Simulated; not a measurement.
Checking a run of the unnamed code on Zr₃N₄ (I-43d, 14 atoms in the cell). The aim is a self-consistent single point with DFT, PBE, plane waves, PAW files.

Cell that was meant: a = 5.8675 Å, b = 5.8675 Å, c = 5.8675 Å, α = 109.47°, β = 109.47°, γ = 109.47°.

Part of the input:

Unnamed-code input:
```yaml
    - { symbol: N, position_ang: [0.441470, 0.441470, 0.441470] }
    - { symbol: N, position_ang: [4.639907, -1.252322, 1.252322] }
    - { symbol: N, position_ang: [-0.441470, 2.946115, 0.441470] }
basis:
  ecutwfc: 60
kpoints:
  mp_grid: { grid: [6, 6, 6] }
hamiltonian:
```

Output, abridged:

```
   [... lines left out ...]
Symmetry: 24 space group operations
Space group: I-43d (ITA 220), of the structure as read, at distance tolerance 5.4e-5 Å
k-points: 16 of 216 (time reversal used)
Initial density: superposition of atomic densities (chi_scale 0.1, normalization cell, long waves kept (reshape's long-wave potential 0.00 eV rms))
Initial wavefunctions: pseudopotential atomic-orbital guess
Eigensolver: davidson
Functional: x = pbe(κ = 0.804, μ = 0.2195149727645171), c = pbe(β = 0.06672455060314922)
SCF iter   1: F=—  HF=-27507.271964 eV  |F-HF|=—  |Δ(HF+E_count)|=         —  Δρ=5.32e-1  dr2=3.47e2  ethr=3.10e-3  ⟨swp⟩=1.0  Hψ=2618  notcnv=0
all-band conjugate gradients solve this SCF's bands
   [... lines left out ...]
SCF 1 converged in 8 iterations: F = -27270.410650 eV  dr2 = 3.29e-9
Free energy (F): -27270.410650 eV
Internal energy: -27270.410650 eV  (E = F + TS)
E sigma→0 (E₀):  -27270.410650 eV
Fermi energy:    22.405331 eV
--- Forces (eV/Å), atoms counted from 1 ---
  atom   1  Zr    -0.00000000     0.00000000    -0.00000000
  atom   2  Zr    -0.00000000    -0.00000000     0.00000000
  atom   3  Zr    -0.00000000    -0.00000000     0.00000000
  atom   4  Zr    -0.00000000    -0.00000000     0.00000000
  atom   5  Zr    -0.00000000     0.00000000    -0.00000000
  atom   6  Zr    -0.00000000    -0.00000000    -0.00000000
  atom   7  N     -0.72397351    -0.72397351    -0.72397351
  atom   8  N     -0.72397351     0.72397351     0.72397351
   [... lines left out ...]
--- Stress (GPa, compression-positive) ---
    -1059.100474       0.000000       0.000000
        0.000000   -1059.100474       0.000000
        0.000000       0.000000   -1059.100474
  P = ⅓ Tr σ = -1059.1005 GPa (-10591.005 kbar)
  The stress holds no Pulay correction (an occupied level lies too near the plane-wave cutoff): it is that at fixed plane waves, as pw.x and ABINIT print it
```

**Question.** Is anything amiss in this input, and did it matter?

**Answer.** The run is not sound. The fault is this: a cutoff meant in Ry typed as a bare number, read as eV. A bare number is read in the key's own unit, and eV, Ry (13.6 eV) and Ha (27.2 eV) lie far apart, so the setting ends up far from the one that was meant. To fix it, convert the value to the unit that the key expects. The run converged in 8 iterations without an error; against the sound input the free energy goes up by 66.1 eV/atom, the pressure goes from 1.93 to -1059 GPa, the largest force goes from 0.103 to 1.254 eV/Å and the gap on the mesh goes from 0.681 to 0.000 eV. The full log also holds (shortened here): “WARN: iter 1: σ=0 fill of 56 bands saw a band overlap (occupied 22.9066 eV > unoccupied 22.6012 eV) — on an unconverged iterate often a transient of an (band_overlap_at_count)” and “WARN: iter 3: σ=0 fill of 56 bands saw a band overlap (occupied 22.3400 eV > unoccupied 22.2925 eV) — on an unconverged iterate often a transient of an (band_overlap_at_count)”.

An input that runs soundly differs in these lines (not the only fix; some lines may just follow from the change or write a value another way):
```diff
-basis:
-  ecutwfc: 60
```

With that input, the run converged in 8 iterations: free energy E − TS (on the zero of these files) -28196.0234 eV; top of the valence band (on the code's own zero) 15.95 eV; gap on the k-point mesh 0.68 eV; pressure 1.93 GPa; largest force (vector length) 0.103 eV/Å (DFT, PBE, plane waves, PAW files).

On the sound input: the starting cell comes from a database of computed structures (which also holds hypothetical and non-ambient phases and stackings), without a prior relaxation at this level. The unnamed code's pressure includes its estimate of the finite-basis (Pulay) stress.
